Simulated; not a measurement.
The reference is AlP in the zinc blende structure (space group F-43m, No. 216; a = 5.5078 Å). Axes: x, y, z lie along the cube axes.

Structures relaxed with PBE, no spin-orbit coupling.

Base:

Simulated powder pattern, Co Kα, λ = 1.79026 Å (kinematic, ideal powder, no thermal factors, no anomalous dispersion; the 14 strongest lines at most, above 2 %, up to 2θ = 90°):

| 2θ (°) | I/Imax (%) | hkl |
|---|---|---|
| 32.70 | 100 | (111) |
| 54.73 | 64 | (220) |
| 65.23 | 38 | (311) |
| 81.10 | 11 | (400) |

After one change:

Simulated powder pattern, Co Kα, λ = 1.79026 Å (kinematic, ideal powder, no thermal factors, no anomalous dispersion; the 14 strongest lines at most, above 2 %, up to 2θ = 90°):

```tsv
2θ (°)	I/Imax (%)
32.62	100
54.30	44
55.16	21
64.03	13
65.57	25
78.97	3.7
81.80	6.9
89.47	12
```

### Question
Which of these changes matches the shifts?
A) biaxial strain −0.87 %, plane normal [110], relaxed out of plane
B) biaxial strain +1.80 %, plane normal [111], relaxed out of plane
C) uniaxial strain ε_xx = −5.84 %
D) uniaxial stress, 2 GPa tension along z

### Answer
D, uniaxial stress, 2 GPa tension along z. Its volume per atom is 21.05 Å³ against 20.88 Å³, and its space group is I-4m2 (No. 119).

Beyond what the load breaks, stability against distortions was not tested.
